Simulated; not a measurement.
An input (PBE-D3(BJ), no SOC):

Input:
```yaml
crystal:
  lattice:
    - [3.7640288848, 0, 0]
    - [-1.8820144424, 3.2597446348, 0]
    - [0, 0, 6.0555609182]
  atoms:
    - { symbol: Cr, position: [0, 0, 0], spin: 3.9 }
    - { symbol: Br, position: [0.3333333333, 0.6666666667, 0.2464204953], spin: 0 }
    - { symbol: Br, position: [0.6666666667, 0.3333333333, 0.7535795047], spin: 0 }
basis: { ecutwfc: 420, ecutrho_ratio: 4, xc_grid: 2, fft_grid_basis: typed }
kpoints: { mp_grid: { grid: [14, 14, 8] } }
hamiltonian:
  xc: pbe
  dispersion: d3bj
  pseudopotentials: { kind: paw }
magnetization: { spin_polarized: true }
scf: { occupations: { method: fermi_dirac, width: 0.05 } }
output: { forces: true, stress: true }
checkpoint: { write: state.ck, write_every: 1000 }
```

### Question
Which set-up lines will the program print for symmetry, k-points, plane waves at Γ and bands?

### Answer
Space group P-3m1 (ITA 164) with 12 operations, k-points 168 of 1568, 1461 plane waves at Γ, 20 bands.

A substituted structure can be a hypothetical phase: it was relaxed in the symmetry of its start and not tested for stability. No Hubbard U is applied, and the spin state is the run's own (CrBr2 ferromagnetic); correlation may make the real material an antiferromagnetic insulator.
